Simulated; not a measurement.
Al on the In site in zinc-blende InP. Method: PBE, PAW (plane waves to 420 eV).

Input:

Input:
```yaml
crystal:
  lattice:
    - [11.92, 0.0, 0.0]
    - [0.0, 0.0, -11.92]
    - [0.0, 11.92, 0.0]
  atoms:
    - { symbol: Al, position: [0.0031544007, 0.0000137343, 0.0039225328] }
    - { symbol: In, position: [0.0000041417, 0.2492725122, 0.2502020398] }
    - { symbol: In, position: [0.2492481998, -0.0000457196, 0.2499472575] }
    - { symbol: In, position: [0.2505867021, 0.2500537203, -0.0004721975] }
    - { symbol: P, position: [0.1254511425, 0.1256048971, 0.3750254088] }
    - { symbol: P, position: [0.1253907853, 0.3756459044, 0.1250130376] }
    - { symbol: P, position: [0.374644005, 0.1245058133, 0.1245537683] }
    - { symbol: P, position: [0.374413557, 0.3750562584, 0.3754722238] }
    - { symbol: In, position: [-0.000501433, -0.0005624672, 0.5000476576] }
    - { symbol: In, position: [-0.0000345487, 0.2499803293, 0.7492460138] }
    - { symbol: In, position: [0.2497968917, 0.0002949517, 0.7493352999] }
    - { symbol: In, position: [0.2495576657, 0.2497852274, 0.5005729649] }
    - { symbol: P, position: [0.126591711, 0.1203022981, 0.8758571755] }
    - { symbol: P, position: [0.1243964938, 0.3745967549, 0.6252079648] }
    - { symbol: P, position: [0.3750929662, 0.1246195058, 0.6256454898] }
    - { symbol: P, position: [0.3752347582, 0.3744039401, 0.8746004041] }
    - { symbol: In, position: [-0.0000700618, 0.499605808, -0.0006401404] }
    - { symbol: In, position: [0.0001206736, 0.7502602117, 0.2506984292] }
    - { symbol: In, position: [0.2501212526, 0.4994260665, 0.250475367] }
    - { symbol: In, position: [0.2496027708, 0.7506232518, 0.0001544078] }
    - { symbol: P, position: [0.1243712373, 0.6246626189, 0.3747532064] }
    - { symbol: P, position: [0.1253795344, 0.8754289099, 0.1300008686] }
    - { symbol: P, position: [0.3753182564, 0.6252782928, 0.1256255731] }
    - { symbol: P, position: [0.3754388849, 0.8744384915, 0.3747506733] }
    - { symbol: In, position: [0.0006527935, 0.4999784475, 0.5003787767] }
    - { symbol: In, position: [-0.0007154571, 0.7499307236, 0.7497689207] }
    - { symbol: In, position: [0.2502194762, 0.4993547762, 0.7503249494] }
    - { symbol: In, position: [0.2503224466, 0.7506256107, 0.5002733406] }
    - { symbol: P, position: [0.1249480619, 0.6257485379, 0.8749159221] }
    - { symbol: P, position: [0.1256043529, 0.8750789567, 0.6254456446] }
    - { symbol: P, position: [0.374399606, 0.6246296174, 0.6247308913] }
    - { symbol: P, position: [0.3751567658, 0.8751322181, 0.8742733512] }
    - { symbol: In, position: [0.4997712401, 0.0007192268, 0.0000213864] }
    - { symbol: In, position: [0.5002249498, 0.2494365939, 0.2504494962] }
    - { symbol: In, position: [0.7500906467, 0.0005056842, 0.2505533013] }
    - { symbol: In, position: [0.7500818343, 0.2504931486, -0.0005658474] }
    - { symbol: P, position: [0.6254752252, 0.1246001509, 0.3745706314] }
    - { symbol: P, position: [0.6243294977, 0.375027632, 0.125346033] }
    - { symbol: P, position: [0.875087522, 0.1273227394, 0.1205352583] }
    - { symbol: P, position: [0.8746220488, 0.3744778072, 0.3753931199] }
    - { symbol: In, position: [0.4995283351, -0.0004539448, 0.4996237793] }
    - { symbol: In, position: [0.4993726692, 0.2497105315, 0.750304532] }
    - { symbol: In, position: [0.7493413818, -0.0002178798, 0.749701963] }
    - { symbol: In, position: [0.7503523104, 0.2499292935, 0.4993359566] }
    - { symbol: P, position: [0.6253508984, 0.125478771, 0.8745333907] }
    - { symbol: P, position: [0.6254170857, 0.3748407397, 0.6243911064] }
    - { symbol: P, position: [0.8757034154, 0.1250971783, 0.6252565908] }
    - { symbol: P, position: [0.8745419139, 0.375052108, 0.8755979277] }
    - { symbol: In, position: [0.5004071496, 0.4993679596, -0.0000694967] }
    - { symbol: In, position: [0.5000957414, 0.749388834, 0.2504328803] }
    - { symbol: In, position: [0.7506341755, 0.4996413858, 0.2501982246] }
    - { symbol: In, position: [0.7505113298, 0.7496521039, -0.0004331117] }
    - { symbol: P, position: [0.6244983464, 0.6244358018, 0.3750099848] }
    - { symbol: P, position: [0.6244884129, 0.8754325283, 0.1246517565] }
    - { symbol: P, position: [0.8749334778, 0.625745175, 0.1251018071] }
    - { symbol: P, position: [0.8754700105, 0.8755553707, 0.3752018146] }
    - { symbol: In, position: [0.4993226644, 0.4996842561, 0.5001076935] }
    - { symbol: In, position: [0.5004326278, 0.7501429866, 0.7506020496] }
    - { symbol: In, position: [0.7506553194, 0.4997886832, 0.7496901978] }
    - { symbol: In, position: [0.7497565211, 0.7492913106, 0.5000924827] }
    - { symbol: P, position: [0.6250566876, 0.6243428277, 0.8753674054] }
    - { symbol: P, position: [0.6247788789, 0.8756644665, 0.6252822505] }
    - { symbol: P, position: [0.875060145, 0.6242935817, 0.6252596756] }
    - { symbol: P, position: [0.8762034853, 0.8720108921, 0.8711330175] }
  host:
    repeats: [2, 2, 2]
    atoms:
      - { symbol: In, position: [0.0, 0.0, 0.0] }
      - { symbol: In, position: [0.0, 0.5, 0.5] }
      - { symbol: In, position: [0.5, 0.0, 0.5] }
      - { symbol: In, position: [0.5, 0.5, 0.0] }
      - { symbol: P, position: [0.25, 0.25, 0.75] }
      - { symbol: P, position: [0.25, 0.75, 0.25] }
      - { symbol: P, position: [0.75, 0.25, 0.25] }
      - { symbol: P, position: [0.75, 0.75, 0.75] }
basis:
  ecutwfc: 420
  ecutrho_ratio: 4
  xc_grid: 2
kpoints:
  mp_grid: { grid: [2, 2, 2], shift: [0.5, 0.5, 0.5] }
hamiltonian:
  xc: pbe
  dispersion: none
  pseudopotentials: { kind: paw }
scf:
  n_extra_bands: 22
  occupations: { method: fermi_dirac, width: 0.01 }
relax:
  f_tol: 0.02
  max_steps: 90
checkpoint:
  write: qp0m0.run
  write_every: 1000
output:
  forces: true
```

Log, shortened and rounded:

```
Relaxation: its limit of steps is 90 (relax.max_steps)
WARN dft: RAYON_NUM_THREADS=8 ignored (pool sized by the plan → 8); use --threads N
Pseudopotentials: kind: paw
Pseudopotential: Al, paw, valence charge 3
Pseudopotential: In, paw, valence charge 13
Pseudopotential: P, paw, valence charge 5
Functional definition: PBE
Crystal: 64 atoms, lattice volume = 1693.670 Å³
Basis set: ecut = 420 eV, 33059 PW (Γ), exchange–correlation on 160×160×160 points (8 copies of the dense FFT grid, shifted against one another)
Bands: 305, of which v1, the nominal top of the filled ones, is band 283 counted from 1 (282 counted from 0)
Symmetry: 1 space group operations
Space group: P1 (ITA 1), of the structure as read, at distance tolerance 1.2e-4 Å
k-points: 4 of 8 (time reversal used)
Initial density: superposition of atomic densities (neutral atoms: chi_scale 0, normalization atom), corrected by the library's trained network
Initial wavefunctions: pseudopotential atomic-orbital guess
Eigensolver: davidson
Functional: x = pbe(κ = 0.804, μ = 0.219515), c = pbe(β = 0.066725)
SCF iter   1: F=—  HF=-198268.073702 eV  |F-HF|=—  |Δ(HF+E_count)|=         —  Δρ=1.83e-3  dr2=1.28e-1  ethr=1.77e-3  ⟨swp⟩=8.0  Hψ=5400  notcnv=0
all-band conjugate gradients solve this SCF's bands
preconditioner: auto → Resta (q_TF=auto, 2.273 Å⁻¹)
SCF iter   2: F=—  HF=-198268.055856 eV  |F-HF|=—  |Δ(HF+E_count)|=   1.78e-2  Δρ=8.37e-4  dr2=2.55e-2  ethr=2.25e-5  ⟨swp⟩=3.0  Hψ=2088  notcnv=0  defer=56
SCF iter   3: F=—  HF=-198268.056642 eV  |F-HF|=—  |Δ(HF+E_count)|=   7.86e-4  Δρ=2.62e-4  dr2=2.12e-3  ethr=4.51e-6  ⟨swp⟩=2.0  Hψ=1704  notcnv=0  defer=56
SCF iter   4: F=—  HF=-198268.057954 eV  |F-HF|=—  |Δ(HF+E_count)|=   1.31e-3  Δρ=8.86e-5  dr2=2.86e-4  ethr=3.75e-7  ⟨swp⟩=2.0  Hψ=1696  notcnv=0  defer=56
SCF iter   5: F=—  HF=-198268.058302 eV  |F-HF|=—  |Δ(HF+E_count)|=   3.48e-4  Δρ=2.29e-5  dr2=1.73e-5  ethr=5.05e-8  ⟨swp⟩=3.0  Hψ=2808  notcnv=0  defer=56
SCF iter   6: F=-198268.058315 eV  HF=-198268.058316 eV  |F-HF|=1.54e-6  |Δ(HF+E_count)|=   1.43e-5  Δρ=8.55e-6  dr2=4.23e-6  ethr=1.77e-9  ⟨swp⟩=5.0  Hψ=3888  notcnv=0
SCF 1 converged in 6 iterations: F = -198268.058315 eV  dr2 = 4.23e-6
relax step   1: F+E_penalty+E_count = -198268.05831486 eV  Δ(F+E_penalty+E_count) = +0.000e0 eV  max|allowed force component| = 1.037e0 eV/Å  Δτ_max = 0.0000 Å  (6 SCF iters, dr2 threshold 1.00e-5 eV, accepted)
relax step   2: F+E_penalty+E_count = -198268.52975408 eV  Δ(F+E_penalty+E_count) = -4.714e-1 eV  max|allowed force component| = 9.345e-2 eV/Å  Δτ_max = 0.1949 Å  (5 SCF iters, dr2 threshold 6.72e-5 eV, accepted)
relax step   3: F+E_penalty+E_count = -198268.54169914 eV  Δ(F+E_penalty+E_count) = -1.195e-2 eV  max|allowed force component| = 3.767e-2 eV/Å  Δτ_max = 0.0242 Å  (6 SCF iters, dr2 threshold 5.46e-7 eV, accepted)
relax step   4: F+E_penalty+E_count = -198268.54288345 eV  Δ(F+E_penalty+E_count) = -1.184e-3 eV  max|allowed force component| = 1.795e-3 eV/Å  Δτ_max = 0.0057 Å  (5 SCF iters, accepted)
SCF converged after 5 iterations
Stability not checked: this state was not tested for a lower state beside it, because too few of the mixer's solves of this state at the end of the SCF gave a …
Free energy (F): -198268.542883 eV
Harris-Foulkes:  -198268.542883 eV  (|F-HF|=2.68e-8)
Internal energy: -198268.542883 eV  (E = F + TS)
E sigma→0 (E₀):  -198268.542883 eV
Fermi energy:    6.905620 eV
--- Per-component energies (eV) ---
  E_band       = -1938.046815
  E_kinetic    = 9763.838022
  E_local      = -44913.326576  (includes V_loc(G=0)·N_el)
  E_nonlocal   = 12483.196471
  E_hartree    = 17717.509735
  E_xc         = -8653.941925
  E_vxc        = -5016.201595  (∫ρ·V_xc dr)
  E_paw        = -147515.391682  (= ΣΔE_a)
  E_vpaw       = -9690.574107  (= ΣTr[D̂ρ^β])
  E_aug_tail   = 0.000877  (compensation charges beyond the density's cutoff)
  E_ewald      = -37150.427806
  E_smearing   = -0.000000  (= −TS)
  E_closure    = -0.000000  (closes the sum)
  Σ components = -198268.542883   (vs F -198268.542883, Δ=0.00e0)
  [band-id]    e_kinetic+e_local+e_nonlocal+2·e_hartree+e_vxc+e_vpaw+e_augmentation_tail = -1938.047437   (vs E_band -1938.046815, Δ=-6.23e-4)
--- Forces (eV/Å), atoms counted from 1 ---
  atom   1  Al    -0.00003064    -0.00000540     0.00012114
  atom   2  In    -0.00123058    -0.00053101     0.00056945
  atom   3  In    -0.00063676    -0.00071434     0.00139771
  atom   4  In    -0.00080574    -0.00102289     0.00111567
  atom   5  P      0.00041787     0.00030145    -0.00005223
  atom   6  P      0.00046347     0.00028301    -0.00060987
  atom   7  P      0.00054481     0.00025113    -0.00039180
  atom   8  P      0.00036191     0.00043023     0.00004543
  atom   9  In     0.00031904     0.00021074    -0.00019721
  atom  10  In     0.00156726     0.00074444     0.00104109
  atom  11  In    -0.00062967     0.00071518    -0.00147625
  atom  12  In     0.00027972    -0.00070460    -0.00030789
  atom  13  P      0.00033235    -0.00012244    -0.00025110
  atom  14  P      0.00008797    -0.00057037    -0.00098084
  atom  15  P      0.00039513    -0.00031445    -0.00029963
  atom  16  P      0.00064237    -0.00026322    -0.00070873
  atom  17  In     0.00000222     0.00019675    -0.00002066
  atom  18  In     0.00179497    -0.00080295    -0.00049094
  atom  19  In     0.00013665     0.00030019     0.00027362
  atom  20  In    -0.00071155     0.00147096    -0.00068140
  atom  21  P      0.00022755     0.00046889     0.00018085
  atom  22  P      0.00036064     0.00007558     0.00047983
  atom  23  P      0.00063375     0.00015272     0.00058823
  atom  24  P      0.00077627     0.00082704     0.00038467
  atom  25  In    -0.00025154    -0.00020065     0.00034560
  atom  26  In    -0.00134679     0.00068955    -0.00068003
  atom  27  In    -0.00007933    -0.00040989    -0.00052162
  atom  28  In     0.00012185     0.00025244     0.00006868
  atom  29  P      0.00020271    -0.00052291     0.00024327
  atom  30  P      0.00044619    -0.00057136     0.00071616
  atom  31  P      0.00059788     0.00013860     0.00026227
  atom  32  P      0.00052415    -0.00051927     0.00053931
  atom  33  In    -0.00003876    -0.00001058    -0.00005719
  atom  34  In    -0.00051364     0.00006047    -0.00066811
  atom  35  In     0.00079394    -0.00055621    -0.00139293
  atom  36  In     0.00059887     0.00173402     0.00092096
  atom  37  P     -0.00057631     0.00075435    -0.00027966
  atom  38  P     -0.00076208    -0.00015942    -0.00090929
  atom  39  P     -0.00063125     0.00071342    -0.00058065
  atom  40  P     -0.00015301     0.00071491    -0.00092644
  atom  41  In     0.00003486     0.00003343     0.00034216
  atom  42  In     0.00044013    -0.00017620    -0.00006987
  atom  43  In     0.00097751     0.00079188     0.00162550
  atom  44  In     0.00003328     0.00058289    -0.00015983
  atom  45  P     -0.00003996    -0.00053076    -0.00016789
  atom  46  P     -0.00058911     0.00005901    -0.00028012
  atom  47  P     -0.00087625    -0.00032440    -0.00025704
  atom  48  P     -0.00028817    -0.00069439    -0.00045781
  atom  49  In    -0.00022828     0.00009844     0.00002619
  atom  50  In    -0.00037337     0.00028797     0.00021327
  atom  51  In    -0.00050782     0.00031093    -0.00008997
  atom  52  In     0.00100501    -0.00137291    -0.00060791
  atom  53  P     -0.00010444     0.00002734    -0.00000906
  atom  54  P     -0.00014771    -0.00001250     0.00029218
  atom  55  P     -0.00057321     0.00014754     0.00013460
  atom  56  P     -0.00041949     0.00050059     0.00048373
  atom  57  In     0.00022578    -0.00011824     0.00001407
  atom  58  In    -0.00045172    -0.00071546    -0.00008763
  atom  59  In    -0.00020136    -0.00038374     0.00033041
  atom  60  In    -0.00023882     0.00011222     0.00031468
  atom  61  P     -0.00060367    -0.00048938     0.00054981
  atom  62  P     -0.00091057    -0.00120374    -0.00002225
  atom  63  P     -0.00005879    -0.00066960     0.00064319
  atom  64  P     -0.00033904     0.00025921     0.00043686
  max |Σ_I F_I| component: 6.76e-6 eV/Å
--- Band table ---
  band table: none
--- Relaxed structure (4 steps of the walk, 4 accepted, 0 SCFs on fresh bases) ---
  F+E_penalty+E_count = -198268.54288345 eV   max|allowed force component| = 1.795e-3 eV/Å
  atoms:
    - { symbol: Al, position: [9.26632e-05, -0.000156, 3.02825e-05] }
    - { symbol: In, position: [0.000166, 0.247353, 0.247546] }
    - { symbol: In, position: [0.247593, -6.40319e-05, 0.247562] }
    - { symbol: In, position: [0.247602, 0.247369, 0.000116] }
    - { symbol: P, position: [0.124988, 0.124761, 0.374992] }
    - { symbol: P, position: [0.124992, 0.374789, 0.124947] }
    - { symbol: P, position: [0.375022, 0.124758, 0.124952] }
    - { symbol: P, position: [0.375018, 0.374783, 0.374980] }
    - { symbol: In, position: [7.59419e-05, -0.000153, 0.500038] }
    - { symbol: In, position: [-5.90134e-06, 0.247372, 0.752528] }
    - { symbol: In, position: [0.247601, -0.000236, 0.752523] }
    - { symbol: In, position: [0.249956, 0.249714, 0.500329] }
    - { symbol: P, position: [0.117610, 0.117375, 0.882510] }
    - { symbol: P, position: [0.124441, 0.373589, 0.626307] }
    - { symbol: P, position: [0.373838, 0.124190, 0.626292] }
    - { symbol: P, position: [0.373843, 0.373594, 0.875699] }
    - { symbol: In, position: [8.95372e-05, 0.499850, 4.16862e-05] }
    - { symbol: In, position: [-5.4634e-06, 0.752334, 0.247564] }
    - { symbol: In, position: [0.249955, 0.500123, 0.249908] }
    - { symbol: In, position: [0.247600, 0.752334, -3.28096e-05] }
    - { symbol: P, position: [0.124433, 0.626096, 0.373788] }
    - { symbol: P, position: [0.117604, 0.882326, 0.117572] }
    - { symbol: P, position: [0.373835, 0.626101, 0.124395] }
    - { symbol: P, position: [0.373831, 0.875499, 0.373782] }
    - { symbol: In, position: [9.31572e-05, 0.499847, 0.500053] }
    - { symbol: In, position: [0.000173, 0.752332, 0.752526] }
    - { symbol: In, position: [0.249966, 0.499566, 0.750181] }
    - { symbol: In, position: [0.249953, 0.749980, 0.499760] }
    - { symbol: P, position: [0.124999, 0.624902, 0.875137] }
    - { symbol: P, position: [0.124990, 0.874945, 0.625093] }
    - { symbol: P, position: [0.375017, 0.624913, 0.625105] }
    - { symbol: P, position: [0.375025, 0.874941, 0.875140] }
    - { symbol: In, position: [0.500077, -0.000152, 4.85664e-05] }
    - { symbol: In, position: [0.500363, 0.249701, 0.249924] }
    - { symbol: In, position: [0.752573, -0.000236, 0.247541] }
    - { symbol: In, position: [0.752569, 0.247365, -4.73029e-05] }
    - { symbol: P, position: [0.626344, 0.124181, 0.373786] }
    - { symbol: P, position: [0.626350, 0.373578, 0.124412] }
    - { symbol: P, position: [0.882567, 0.117364, 0.117547] }
    - { symbol: P, position: [0.875749, 0.373588, 0.373786] }
    - { symbol: In, position: [0.500092, -0.000166, 0.500047] }
    - { symbol: In, position: [0.499807, 0.249724, 0.750163] }
    - { symbol: In, position: [0.752562, -4.9537e-05, 0.752525] }
    - { symbol: In, position: [0.750214, 0.249717, 0.499749] }
    - { symbol: P, position: [0.625126, 0.124763, 0.875139] }
    - { symbol: P, position: [0.625155, 0.374786, 0.625097] }
    - { symbol: P, position: [0.875178, 0.124765, 0.625092] }
    - { symbol: P, position: [0.875174, 0.374799, 0.875139] }
    - { symbol: In, position: [0.500100, 0.499836, 6.19547e-05] }
    - { symbol: In, position: [0.499819, 0.749969, 0.249920] }
    - { symbol: In, position: [0.750229, 0.499570, 0.249918] }
    - { symbol: In, position: [0.752575, 0.752343, 0.000127] }
    - { symbol: P, position: [0.625149, 0.624898, 0.374990] }
    - { symbol: P, position: [0.625134, 0.874938, 0.124953] }
    - { symbol: P, position: [0.875180, 0.624903, 0.124951] }
    - { symbol: P, position: [0.875169, 0.874943, 0.374985] }
    - { symbol: In, position: [0.500074, 0.499843, 0.500049] }
    - { symbol: In, position: [0.500362, 0.749963, 0.750195] }
    - { symbol: In, position: [0.750214, 0.500130, 0.750174] }
    - { symbol: In, position: [0.750211, 0.749980, 0.500320] }
    - { symbol: P, position: [0.626346, 0.626096, 0.875712] }
    - { symbol: P, position: [0.626341, 0.875488, 0.626317] }
    - { symbol: P, position: [0.875736, 0.626104, 0.626298] }
    - { symbol: P, position: [0.882561, 0.882332, 0.882504] }
```
